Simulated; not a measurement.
# NaAu2 under a change: Au → Hg

The reference is NaAu$_{2}$ in the cubic Laves (MgCu2 type) structure (space group Fd-3m, No. 227; a = 7.851 Å).

One thing is altered: Hg takes the place of Au on all its sites, then cell and atoms are relaxed.

Level of theory: r2SCAN, PAW, cutoff 500 eV, spin-orbit coupling left out. k-mesh 10×10×10 (Γ-centred); smearing 0.05 eV (Fermi–Dirac).

The density shrinks by 2.375 g/cm³, from 11.45 g/cm³ to 9.07 g/cm³ and the space group is still Fd-3m (No. 227). The shortest interatomic distance rises by 0.241 Å to 3.017 Å and the band gap is still zero.

Final structure:

```
CELL_PARAMETERS angstrom
      0.00000     4.26623     4.26623
      4.26623     0.00000     4.26623
      4.26623     4.26623     0.00000
ATOMIC_POSITIONS crystal
  Na 0.25000 0.25000 0.25000
  Na 0.00000 0.00000 0.00000
  Hg 0.62500 0.12500 0.62500
  Hg 0.62500 0.62500 0.62500
  Hg 0.12500 0.62500 0.62500
  Hg 0.62500 0.62500 0.12500
```

Cost of the whole job for the changed cell (relaxation, final SCF and bands): around 8 core-minutes (rough).

Whether these cells are dynamically stable was not tested. As relaxed here, NaHg2 is a hypothetical phase, not in the database extracts checked.
